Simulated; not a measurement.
WS2 (space group P6_3/mmc, No. 194; layered, stacked along the Cartesian z axis)

Space group P6₃/mmc (No. 194); a = b = 3.115 Å, c = 11.772 Å, α = β = 90.00°, γ = 120.00°

```
atom  site  symmetry       x       y       z
----  ----  --------  ------  ------  ------
W       2d      -6m2  0.6667  0.3333  0.2500
S       4f       3m.  0.3333  0.6667  0.1165
```

Computed with PBEsol-D3(BJ), PAW, 420 eV (no SOC). k-mesh 12×12×3 (Γ-centred); smearing 0.05 eV (Fermi–Dirac).

| Quantity | Result |
|---|---|
| Volume per atom | 16.48 Å³ |
| Density | 8.33 g/cm³ |
| Band gap | 0.65 eV, indirect, Γ → K–Γ (44 % along) |
| Electron mass | 0.39 mₑ along c, 0.46 mₑ across |
| Hole mass | 0.96 mₑ along c, 0.46 mₑ across |
| Total energy | -4010.093 eV/atom (σ→0; compares only within this code and set-up) |

With W present, leaving out spin-orbit coupling can change the band edges. Masses are band curvatures over ±0.01 Å⁻¹ around the edge. Stability against distortions was not tested.
